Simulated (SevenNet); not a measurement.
## Rutile ZnF2

These are the machine-learned potential SevenNet-0 (trained on PBE and PBE+U data) values and carry that method's errors.

Cell (relaxed at this level):

```yaml
crystal:
  lattice:
    - [4.79881, 0.00000, 0.00000]
    - [0.00000, 4.79881, 0.00000]
    - [0.00000, 0.00000, 3.18659]
  atoms:
    - { symbol: Zn, position: [0.00000, 0.00000, 0.00000] }
    - { symbol: Zn, position: [0.50000, 0.50000, 0.50000] }
    - { symbol: F, position: [0.30434, 0.30434, 0.00000] }
    - { symbol: F, position: [0.80434, 0.19566, 0.50000] }
    - { symbol: F, position: [0.19566, 0.80434, 0.50000] }
    - { symbol: F, position: [0.69566, 0.69566, 0.00000] }
```

```yaml
equilibrium_lattice_constant_a: 4.799 Å
lattice_parameter_c: 3.187 Å
```

Measured, for comparison: lattice constant a 4.704 Å, lattice parameter c 3.134 Å (room temperature, no zero-point or thermal correction; as tabulated in Kurzydłowski et al. (2020), arXiv:1912.01850). Computed (rounded) less measured: lattice constant a +2.0 %, lattice parameter c +1.7 %.

A machine-learned potential is trained on density-functional data: it inherits that level's misses and adds fitting errors of its own.

Note: this model's volume lies 6 % above that of the starting cell (a measured, published or database cell).
